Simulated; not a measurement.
The parent structure is V$_{3}$Si in the A15 (Cr3Si type) structure (space group Pm-3n, No. 223; a = 4.701 Å). Axes: x, y, z lie along the cube axes.

Level of theory: PBE, PAW, 420 eV (no spin-orbit coupling).

Strains are applied to the cell and any free atomic positions relax; under biaxial strain the out-of-plane vector relaxes too.

One change was made to it. Results:

| quantity | base | after |
|---|---|---|
| energy relative to the base (free energy F) | 0 meV/atom | +0.5 meV/atom |
| shortest interatomic distance | 2.351 Å | 2.329 Å |

Question: What was done to the base?
A) biaxial strain −4.65 %, plane normal [001], relaxed out of plane
B) strain tensor (xx, yy, zz, yz, xz, xy) = (+0.18, +1.13, +0.05, +0.23, +0.77, −1.61) %
C) uniaxial strain ε_xx = +0.74 %
D) uniaxial strain ε_zz = −3.67 %
E) isotropic strain +1.34 %

Answer: C, uniaxial strain ε_xx = +0.74 %. For comparison, the energy relative to the base in the other runs: isotropic strain +1.34 % gives +12 meV/atom; uniaxial strain ε_zz = −3.67 % gives +16 meV/atom; biaxial strain −4.65 %, plane normal [001], relaxed out of plane gives +58 meV/atom; strain tensor (xx, yy, zz, yz, xz, xy) = (+0.18, +1.13, +0.05, +0.23, +0.77, −1.61) % gives +5.0 meV/atom.

Without a gap, meshes like the base's 10×10×10 leave anisotropic stresses uncertain by several tenths of a GPa, and small strain energies with them. No phonon test of stability was made. Seeded moments were not kept for the base. The final runs are not spin-polarised.
